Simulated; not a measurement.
This concerns the strain energy of Ti2O3, cell A over cell B. The value is E(A) − E(B), in meV per atom.

A: Ti2O3 (corundum, R-3c), 30 atoms in the cell, strained: lattice held at the given values; metallic (partly filled levels) with PBE; spin state with PBE: run without spin, k-point mesh 7×7×2 on the run's own vectors.
```
CELL_PARAMETERS angstrom
      5.17005     0.00000     0.00000
     -2.58503     4.47740     0.00000
      0.00000     0.00000    13.44213
ATOMIC_POSITIONS crystal
  Ti 0.66667 0.33333 0.17986
  Ti 0.66667 0.33333 0.48680
  Ti 0.33333 0.66667 0.32014
  Ti 0.00000 0.00000 0.34653
  O  0.64627 0.66667 0.41667
  O  0.68706 0.00000 0.25000
  O  0.33333 0.97961 0.41667
  O  0.00000 0.68706 0.25000
  O  0.02039 0.35373 0.41667
  O  0.31294 0.31294 0.25000
  Ti 0.33333 0.66667 0.51320
  Ti 0.33333 0.66667 0.82014
  Ti 0.00000 0.00000 0.65347
  Ti 0.66667 0.33333 0.67986
  O  0.31294 0.00000 0.75000
  O  0.35373 0.33333 0.58333
  O  0.00000 0.31294 0.75000
  O  0.66667 0.02039 0.58333
  O  0.68706 0.68706 0.75000
  O  0.97961 0.64627 0.58333
  Ti 0.00000 0.00000 0.84653
  Ti 0.00000 0.00000 0.15347
  Ti 0.66667 0.33333 0.98680
  Ti 0.33333 0.66667 0.01320
  O  0.97961 0.33333 0.08333
  O  0.02039 0.66667 0.91667
  O  0.66667 0.64627 0.08333
  O  0.33333 0.35373 0.91667
  O  0.35373 0.02039 0.08333
  O  0.64627 0.97961 0.91667
```

B: Ti2O3 (corundum, R-3c), 30 atoms in the cell, strained: lattice held at the given values; metallic (partly filled levels) with PBE; spin state with PBE: run without spin, k-point mesh 7×7×2 on the run's own vectors.
```yaml
crystal:
  lattice:
    - [5.14381, 0.00000, 0.00000]
    - [-2.57190, 4.45467, 0.00000]
    - [0.00000, 0.00000, 13.57965]
  atoms:
    - { symbol: Ti, position: [0.66667, 0.33333, 0.17950] }
    - { symbol: Ti, position: [0.66667, 0.33333, 0.48717] }
    - { symbol: Ti, position: [0.33333, 0.66667, 0.32050] }
    - { symbol: Ti, position: [0.00000, 0.00000, 0.34616] }
    - { symbol: O, position: [0.64626, 0.66667, 0.41667] }
    - { symbol: O, position: [0.68707, 0.00000, 0.25000] }
    - { symbol: O, position: [0.33333, 0.97960, 0.41667] }
    - { symbol: O, position: [0.00000, 0.68707, 0.25000] }
    - { symbol: O, position: [0.02040, 0.35374, 0.41667] }
    - { symbol: O, position: [0.31293, 0.31293, 0.25000] }
    - { symbol: Ti, position: [0.33333, 0.66667, 0.51283] }
    - { symbol: Ti, position: [0.33333, 0.66667, 0.82050] }
    - { symbol: Ti, position: [0.00000, 0.00000, 0.65384] }
    - { symbol: Ti, position: [0.66667, 0.33333, 0.67950] }
    - { symbol: O, position: [0.31293, 0.00000, 0.75000] }
    - { symbol: O, position: [0.35374, 0.33333, 0.58333] }
    - { symbol: O, position: [0.00000, 0.31293, 0.75000] }
    - { symbol: O, position: [0.66667, 0.02040, 0.58333] }
    - { symbol: O, position: [0.68707, 0.68707, 0.75000] }
    - { symbol: O, position: [0.97960, 0.64626, 0.58333] }
    - { symbol: Ti, position: [0.00000, 0.00000, 0.84616] }
    - { symbol: Ti, position: [0.00000, 0.00000, 0.15384] }
    - { symbol: Ti, position: [0.66667, 0.33333, 0.98717] }
    - { symbol: Ti, position: [0.33333, 0.66667, 0.01283] }
    - { symbol: O, position: [0.97960, 0.33333, 0.08333] }
    - { symbol: O, position: [0.02040, 0.66667, 0.91667] }
    - { symbol: O, position: [0.66667, 0.64626, 0.08333] }
    - { symbol: O, position: [0.33333, 0.35374, 0.91667] }
    - { symbol: O, position: [0.35374, 0.02040, 0.08333] }
    - { symbol: O, position: [0.64626, 0.97960, 0.91667] }
```

Plane-wave PAW calculations with the program, its PAW set soft_1, cutoff 420 eV, 500 eV for r2SCAN. The structures are at rest with PBE, within the held lattices; other levels are single points on them. HSE06 runs on coarser k-point meshes, mended by the PBE difference between the two meshes. Neutral cells; Fermi-Dirac smearing of at most 0.05 eV in the solids, energies taken to zero width. The lattices are those relaxed with PBE or held as stated, so at other levels the solids can be strained, which adds to the spread. Larger cells are relaxed from a start prepared with the learned potential CHGNet till forces fall under 0.03 eV/Å, which some starts already meet. A dispersion term (D3(BJ), or D4 for r2SCAN) was computed beside these levels and is taken off wherever the name lacks it. Space groups of crystals are read within 0.01 Å. Nuclei at rest; no vibrational terms. No structure search was made; lower ones may exist. The state moves with the level: A is free of partly filled levels with HSE06 but metallic or partly filled with PBE; B is free of partly filled levels with HSE06 but metallic or partly filled with PBE.

Levels: PBE, PBE+D3(BJ), LDA, PBEsol, r2SCAN, HSE06.

Question: Do the levels agree on which is lower?

Answer: too close to call: PBE (4), PBE+D3(BJ) (4), r2SCAN (3), HSE06 (-2); Ti2O3 (corundum, R-3c) (B): LDA (6), PBEsol (5) (values in meV/atom; within 4 meV/atom of zero counts as too close to call). The levels shown span 8 meV/atom, from HSE06 (-2) to LDA (6).
